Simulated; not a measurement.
The starting structures come from a database of crystals and need not be the phases stable at ambient conditions.

 Where the default PAW files enter, the runs use the earlier of the program's two default sets.

Evanescent states of RbSrCO₃F (P-6m2, not sure to be the ambient phase, 7 atoms a cell, 17.4 Å³ an atom, -3 GPa at this level) along the normal of (100)

Calculation: r2SCAN (plane waves, PAW).

The gap is the functional's own. No spin-orbit coupling. Mid-gap values are interpolated on the energy grid.

Energies count from the valence-band top; κ is the least over a 6×6 mesh across the current.

```
E (eV)  κ (1/Å)  where
------  -------  -----
0.11      0.191  off Γ
0.33      0.307  off Γ
0.55      0.373  off Γ
0.77      0.418  off Γ
0.99      0.452  off Γ
1.21        [?]  off Γ
1.43        [?]      Γ
1.65        [?]      Γ
1.87        [?]      Γ
2.09        [?]      Γ
2.31        [?]      Γ
2.53        [?]      Γ
2.75        [?]      Γ
2.97        [?]      Γ
3.19        [?]      Γ
3.41        [?]      Γ
3.63      0.364      Γ
3.85      0.330      Γ
4.07      0.288      Γ
4.29      0.235      Γ
4.51      0.158      Γ
```

Task: What belongs in the gaps?

Result: 
- 1.21, κ (1/Å): 0.479
- 1.43, κ (1/Å): 0.483
- 1.65, κ (1/Å): 0.484
- 1.87, κ (1/Å): 0.483
- 2.09, κ (1/Å): 0.478
- 2.31, κ (1/Å): 0.472
- 2.53, κ (1/Å): 0.462
- 2.75, κ (1/Å): 0.450
- 2.97, κ (1/Å): 0.434
- 3.19, κ (1/Å): 0.415
- 3.41, κ (1/Å): 0.391
